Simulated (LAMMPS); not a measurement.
An MD run on Si (diamond structure) with 25 % of Si sites Ge, 1000 atoms, bulk, with Monte Carlo swaps of unlike atoms between MD steps at 310 K (30 attempts an atom).

Level of theory: classical MD, pair style tersoff, file SiCGe.tersoff (SiCGe.tersoff-Si(D)-Ge) (LAMMPS).

```json
{
 "volume_per_atom": "20.776 ± 0.006 Å³",
 "Warren-Cowley parameter Ge-Ge, first shell (negative: neighbours more often than at random; error set to 0.002 at least)": "-0.002 ± 0.009",
 "Warren-Cowley parameter Ge-Si, first shell (negative: neighbours more often than at random; error set to 0.002 at least)": "0.001 ± 0.003",
 "Warren-Cowley parameter Si-Si, first shell (negative: neighbours more often than at random; error set to 0.002 at least)": "0.000 ± 0.002",
 "energy_change_from_the_random_arrangement": "0 meV/atom",
 "cost": "very roughly 4 core-minutes"
}
```

Potential: file SiCGe.tersoff of the LAMMPS distribution; its header cites Tersoff, Phys Rev B, 39, 5566 (1989).

Errors shown are sampling errors alone.
